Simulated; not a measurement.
**Carrier properties of GaP under load (space group I-4m2)**

Data:

```
CELL_PARAMETERS angstrom
      0.00000     2.66870     2.76389
      2.66870     0.00000     2.76389
      2.66870     2.66870     0.00000
ATOMIC_POSITIONS crystal
  Ga 0.00000 0.00000 0.00000
  P  0.25000 0.25000 0.25000
```

Computed with PBE with spin-orbit coupling, rigid bands (plane waves, PAW). Condition of this run: biaxial stress in (001) of 2.8 GPa (compression positive) (the target of the relaxation). How the cell was made: cell and atoms relaxed with PBEsol, then loaded as said.

```yaml
band_gap: 1.35 eV
electron conductivity mass (300 K, dilute): 0.41 (x), 0.41 (y), 0.25 (z) mₑ
hole conductivity mass (300 K, dilute): 0.36 (x), 0.36 (y), 0.45 (z) mₑ
effective density of states N_c (300 K): 2.6e19 cm⁻³
effective density of states N_v (300 K): 9.9e18 cm⁻³
density_of_states_mass_electrons: 1.01 mₑ
density_of_states_mass_holes: 0.54 mₑ
Seebeck coefficient, n-type 1e19 cm⁻³, 300 K: -293 μV/K
Seebeck coefficient, p-type 1e19 cm⁻³, 300 K: 276 μV/K
```

Rigid bands; masses and Seebeck coefficients take one relaxation time τ for all states and one kind of carrier; polarons and phonon drag are left out. Geometry: cell and atoms relaxed with PBEsol.
